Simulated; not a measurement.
## Point defect Ge on the Si site (broken-bond start) in alpha quartz

Method: PBE, PAW (plane waves to 420 eV). The supercell holds 243 host sites (3×3×3 repeats of a cell of 9 atoms), with a Γ-point k-point sampling for the final energies. Sites at the start: the Si site; started 0.95 Å off site, one bond broken. Charged cells carry a point-charge image correction with potential alignment at far atoms. Dielectric constants: PBE linear response of the host. Host gap at this level: 5.68 eV. Finite-size and sampling errors can reach tenths of an eV here. PBE underestimates the host's gap, which shifts levels and can delocalise carriers. Spin–orbit coupling is left out. Each state is the lowest found from its start.

Charges with a result: 0, −1. Others weren't obtained, and one of them could lie lower, also by skipping a charge.

| charge | moment (μB) | point group | largest move off a lattice site (Å) | image correction with alignment (eV) |
|---|---|---|---|---|
| 0 | not spin-polarised | C2 | 0.19 | 0.00 |
| −1 | 1.0 | C1 | 0.66 | 0.25 |

Point groups are those of the whole cell at tolerances of 0.03 and 0.1 Å ("near" where only the looser one holds); none is given for unsettled states.

No other site or start that was run ended lower by more than 0.1 eV.

Transition levels above the valence-band maximum: ε(0/−1) = 5.43 eV. On the lower envelope of the bound states, inside the gap: (0/−1) at 5.43 eV.

Flagged in the runs: a host whose relaxation on this sampling wasn't shown to rest, a strain field that reaches the edge of the cell, zone-centre sampling.
